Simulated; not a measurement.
Start of a relaxation of Zn(O,S) alloy cell Zn8O5S3 (wurtzite start), prepared with a machine-learned potential:

```
CELL_PARAMETERS angstrom
      7.02072    -0.00542     0.00000
     -0.00469     6.04277     0.00151
      0.00000     0.00141     5.64288
ATOMIC_POSITIONS crystal
  Zn 0.02582 0.30662 0.97018
  Zn 0.47149 0.36006 0.02078
  Zn 0.28246 0.85810 0.02007
  Zn 0.71909 0.80354 0.02402
  Zn 0.28316 0.14895 0.51898
  Zn 0.71823 0.14879 0.46037
  Zn 0.49538 0.65718 0.51384
  Zn 0.00282 0.71392 0.45925
  S  0.00885 0.32820 0.38105
  O  0.49091 0.34387 0.37891
  O  0.27264 0.84007 0.37924
  O  0.72855 0.82215 0.37862
  O  0.27083 0.16153 0.87555
  S  0.73129 0.16254 0.87606
  O  0.48830 0.66290 0.87614
  S  0.01017 0.68158 0.87495
```

Level of theory: PBE (plane waves to 420 eV, PAW). No spin–orbit coupling. Its k-point mesh 3×4×4, Fermi–Dirac width 0.01 eV.

Held fixed: nothing of the cell; free forces relaxed under 0.03 eV/Å.

### Question
What does it relax into, and how much energy is released?

### Answer
The energy falls by 0.036 eV, and the end has space group P1.

```
CELL_PARAMETERS angstrom
      7.01888    -0.02410    -0.00215
     -0.02081     5.99181     0.00489
     -0.00173     0.00456     5.64581
ATOMIC_POSITIONS crystal
  Zn 0.02466 0.30574 0.96178
  Zn 0.47187 0.35990 0.02362
  Zn 0.28009 0.85784 0.02401
  Zn 0.72240 0.80396 0.02139
  Zn 0.28023 0.15128 0.52157
  Zn 0.71957 0.15008 0.45962
  Zn 0.49813 0.65803 0.51855
  Zn 0.00311 0.70983 0.46041
  S  0.00925 0.32433 0.37207
  O  0.49185 0.34188 0.38019
  O  0.27216 0.83943 0.38227
  O  0.73288 0.82112 0.37616
  O  0.26855 0.16391 0.87809
  S  0.72707 0.16353 0.87202
  O  0.48787 0.66623 0.88321
  S  0.01029 0.68291 0.87302
```
